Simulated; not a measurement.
Spacing of the highest filled and lowest empty level at the zone centre in eight small model glasses of hand-chosen composition and density, fast-quenched (anions pushed apart in CHGNet runs), each at its PBE geometry, by PBE and by HSE06 (plane waves, PAW). The cells are the first eight to finish that balance their formal charges (silver counted as neutral atoms, carbon's charge left free), show no moments and no lower geometry on charging where those were tested, and have a gap at both levels; defect levels can set the spacings, and exact exchange is cut at the cells' faces.

```tsv
cell	quench by	pressure (GPa)	levels at the gap	PBE (eV)	experiment, tabulated (eV)
Ga24O38Sn	CHGNet	-0.9	localised at the filled edge	1.40	-
In24O38Ge	CHGNet	-0.5	localised at the filled edge	0.39	-
Si24O48Ag2	CHGNet	-0.7	localised at both edges	1.88	-
Si24O49H2	CHGNet	0.0	localised at the filled edge	4.48	-
Si30N41Al	CHGNet	0.2	localised at the filled edge	2.33	-
Hf18O38Si	CHGNet	1.1	localised at the filled edge	4.01	-
Si16O24C16H40	CHGNet	0.1	localised at the empty edge	1.19	-
Si30N44Ge3	CHGNet	-0.3	localised at the filled edge	0.77	-
```

What does HSE06 give, and how does it move these values against PBE?

Ga24O38Sn 3.02, In24O38Ge 1.78, Si24O48Ag2 2.80, Si24O49H2 6.27, Si30N41Al 3.67, Hf18O38Si 5.56, Si16O24C16H40 2.08, Si30N44Ge3 1.83 eV. It raises them by +0.89 to +1.79 eV, +1.32 eV on average. A straight line through the eight gives HSE06 = 1.13 × PBE +1.04 eV, with a scatter of 0.25 eV.
